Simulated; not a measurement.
**Effect of biaxial strain −1.25 %, plane normal [111], relaxed out of plane on NaF**

The parent structure is NaF in the rock salt structure (space group Fm-3m, No. 225; a = 4.701 Å). Axes: x, y, z lie along the cube axes.

Modification: biaxial strain −1.25 %, plane normal [111], relaxed out of plane (Cartesian); in-plane vectors clamped, the third vector and the atoms free.

Level of theory: PBE, scalar-relativistic without spin-orbit coupling. Settings: 12×12×12 k-points, 0.05 eV Fermi–Dirac smearing.

```csv
quantity,base,changed,shift
volume per atom,12.99 Å³,12.77 Å³,-0.22 Å³
space group,Fm-3m (No. 225),R-3m (No. 166),–
shortest interatomic distance,2.351 Å,2.338 Å,-0.013 Å
energy relative to the base (free energy F),0 meV/atom,+1.2 meV/atom,+1.2 meV/atom
"pressure (mean of the normal stresses, compression positive)",0.00 GPa,0.78 GPa,+0.78 GPa
band gap,6.09 eV,6.15 eV,+0.067 eV
gap character,direct at Γ,direct at Γ,–
electron mass,0.56 mₑ (at Γ),0.56 mₑ (at Γ),–
"valence-band top at Γ (three highest levels, from the VBM)","0.00, 0.00, 0.00 eV","0.00, 0.00, -0.06 eV",–
out-of-plane strain,–,+0.83 %,–
ratio −ε⊥/ε∥,–,0.66,–
mean in-plane stress (compression positive),–,+1.2 GPa,–
```

Final structure (turned so that z lies along the plane normal):

```
NaF
1.0
    3.28268     0.00000     0.00000
    1.64134     2.84289     0.00000
    1.64134    -0.94763     2.73673
Na F
1 1
Cartesian
  0.00000   0.00000   0.00000
  1.64134   0.94763   1.36836
```

Masses are band curvatures over ±0.01 Å⁻¹ around the edge. Stability against distortions was not tested. Labels are those of the standard path for the cell's own space group.
